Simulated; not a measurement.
Functionals compared on the (110) surface of ScAl3 in its 1x1 cell (cut with top plane Al + Sc, bottom plane 2 Al), outermost plane spacing 1.45 Å in the ideal cut, in the program (plane waves, PAW). The structure was relaxed with PBE; the other rows are single points on it, each with its references at the same level. Cutoff 420 eV (500 eV for r2SCAN). The surface energy is the mean of two unlike faces.

Model: 16-atom slab, Al12Sc4, 10.2 Å thick at the start (thin: gaps and levels are the slab's own), 9x7x1 mesh, Fermi-Dirac 0.1 eV, dipole correction, all atoms relaxed; start symmetry kept, larger cells not searched; no spin, no spin-orbit, no U. These notes are the PBE run's.

| functional | surface energy (J/m²) | work function of the top face (eV) | rough cost of the single point |
|---|---|---|---|
| PBE | 1.44 | 3.56 | – |
| LDA | 1.67 | 3.76 | very roughly 60 core-seconds |
| PBEsol | 1.61 | 3.61 | very roughly 70 core-seconds |
| RPBE | 1.32 | 3.46 | around 70 core-seconds (rough) |
| r2SCAN | (withheld) | (withheld) | about 2.2 core-minutes (a rough figure) |

Problem. Complete the blanks.

Solution. 
- r2SCAN, surface energy (J/m²): 1.55
- r2SCAN, work function of the top face (eV): 3.59

The program is a quantum-chemistry and plane-wave code.
